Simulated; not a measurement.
**Effective masses and thermopower of AlAs under load (space group R3m)**

```
CELL_PARAMETERS angstrom
      0.06275     2.83960     2.83960
      2.83960     0.06275     2.83960
      2.83960     2.83960     0.06275
ATOMIC_POSITIONS crystal
  Al 0.00173 0.00173 0.00173
  As 0.24827 0.24827 0.24827
```

The numbers are results of PBE with spin-orbit coupling, rigid bands (plane waves, PAW), not measurements. Condition of this run: biaxial stress in (111) of 3.6 GPa (compression positive) (the target of the relaxation). Geometry: cell and atoms relaxed with PBEsol, then loaded as said.

```json
{
 "band_gap": "1.17 eV",
 "electron conductivity mass (300 K, dilute)": "0.33 mₑ",
 "hole conductivity mass (300 K, dilute)": "0.44 mₑ",
 "effective density of states N_c (300 K)": "1.7e19 cm⁻³",
 "effective density of states N_v (300 K)": "8.9e18 cm⁻³",
 "density_of_states_mass_electrons": "0.78 mₑ",
 "density_of_states_mass_holes": "0.50 mₑ",
 "Seebeck coefficient, n-type 1e19 cm⁻³, 300 K": "-266 μV/K",
 "best n-type power factor at 300 K for τ = 10 fs (along a cubic axis, other directions can be higher; densities from 1e16 to 1e21 cm⁻³ tried, whether or not they can be reached)": "8.5 μW/(cm·K²) at 1e20 cm⁻³",
 "Seebeck coefficient, p-type 1e19 cm⁻³, 300 K": "242 μV/K",
 "best p-type power factor at 300 K for τ = 10 fs (along a cubic axis, other directions can be higher; densities from 1e16 to 1e21 cm⁻³ tried, whether or not they can be reached)": "8.6 μW/(cm·K²) at 3e20 cm⁻³"
}
```

Rigid bands; masses and Seebeck coefficients take one relaxation time τ for all states and one kind of carrier; polarons and phonon drag are left out. Geometry: cell and atoms relaxed with PBEsol.
